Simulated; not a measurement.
Defect calculation: Al vacancy + Os on the Al site in fcc Al

Computed with PBE, PAW (plane waves to 420 eV). Set-up: 108-site cell; 4×4×4 shifted k-points; start: the Al site; Al 2.86 Å away; finite-size errors of tenths of an eV; the relaxation kept the symmetry of the starting site; relaxed from one start, so a lower configuration may exist.

Neighbours after relaxation, in Å: of the emptied site: Al 2.65, Al 2.65, Al 2.65, Al 2.65; of the Os atom: Al 2.65, Al 2.71, Al 2.71, Al 2.71, Al 2.71, Al 2.74, Al 2.74, Al 2.74 (the shell may go on).

Formation energies E_f are those of the neutral cell. Chemical conditions: host crystal and elements as references (Δμ(Al) = 0.00 eV, Δμ(Os) = 0.00 eV; Os taken from its element, since no compound that bounds it was computed at this level; only phases computed here count, gases as isolated molecules at 0 K). Reference phases: Al: fcc Al, Os: hcp Os.

The name describes the start; the neighbours show where the atoms ended.

```csv
charge,moment (μB),point group,largest move off a lattice site (Å),"E_f, host crystal and elements as references (eV)"
0,not spin-polarised,C2v,0.25,-0.67
```

Point groups are those of the whole cell at tolerances of 0.03 and 0.1 Å ("near" where only the looser one holds); none is given for unsettled states.

All states together cost very roughly 40 core-minutes.
